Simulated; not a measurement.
## How far to go with shifted k-point meshes: Sn (Imma, 2 atoms in the cell)

```
Sn
1.0
   -2.92374     2.92374     1.59477
    2.92374    -2.92374     1.59477
    2.92374     2.92374    -1.59477
Sn
2
Direct
  0.26568   0.76568   0.50000
  0.00000   0.00000   0.00000
```

Computed with PBE (plane waves, PAW).

Base settings: basis.ecutwfc = 420 eV; kpoints.mp_grid.grid = 12 12 12; hamiltonian.xc = pbe; hamiltonian.pseudopotentials = {kind: paw} (the program's default PAW files); scf.occupations.method = gaussian; scf.occupations.width = 0.1 eV.

In this ladder: kpoints.mp_grid.shift = 0.5 0.5 0.5.

Only quantities that move along the ladder and can be compared are tabulated.

The count of work is k-points × plane waves × bands × iterations; it is no time. 

The starting cell has typed, rounded lattice constants, without a prior relaxation at this level. Its lattice was rescaled by up to half a per cent. One atom was moved a little off its site on purpose. The program's pressure includes its estimate of the finite-basis (Pulay) stress.

```tsv
kpoints.mp_grid.grid	free energy less the last step's (meV/atom)	pressure (GPa)	largest difference of a force vector from the last step's (eV/Å)	count of work / last
2 2 2	-722.09	-2.21	0.008	0.00091
3 3 3	12.93	2.15	0.023	0.0016
4 4 4	71.87	2.27	0.009	0.0029
5 5 5	5.34	2.67	0.011	0.0046
6 6 6	5.45	2.01	0.018	0.0077
7 7 7	-5.69	2.05	0.006	0.011
8 8 8	-0.97	2.28	0.007	0.016
9 9 9	4.64	2.12	0.005	0.021
10 10 10	0.43	2.20	0.002	0.029
11 11 11	0.11	2.24	0.006	0.037
12 12 12	-0.27	2.13	0.000	0.048
14 14 14	1.00	2.17	0.002	0.085
15 15 15	1.41	2.17	0.002	0.088
17 17 17	-0.48	2.15	0.001	0.15
19 19 19	0.09	2.15	0.003	0.17
23 23 23	-0.15	2.15	0.000	0.35
28 28 28	-0.14	2.15	0.000	0.52
35 35 35	0.00	2.16	0.000	1.0
```

Coarsest kpoints.mp_grid.grid that holds the pressure within 0.1 GPa of the last step, with all finer ones: 9 9 9, at 0.021 of the last step's count of work; the step before is off by 0.12 GPa.

Coarsest kpoints.mp_grid.grid that holds the free energy within 2 meV/atom of the last step, with all finer ones: 10 10 10, at 0.029 of the last step's count of work; the step before is off by 4.6 meV/atom.

Coarsest kpoints.mp_grid.grid that holds the forces within 0.005 eV/Å of the last step, with all finer ones: 12 12 12, at 0.048 of the last step's count of work; the step before is off by 0.006 eV/Å.

Two neighbours can agree and both be off: 5 5 5 and 6 6 6 differ by 0.11 meV/atom in the free energy, yet lie about 5.4 meV/atom from the last step.

Left out of this page: 1 run of the series stopped by limits of time or memory.

Keys are those of the program.
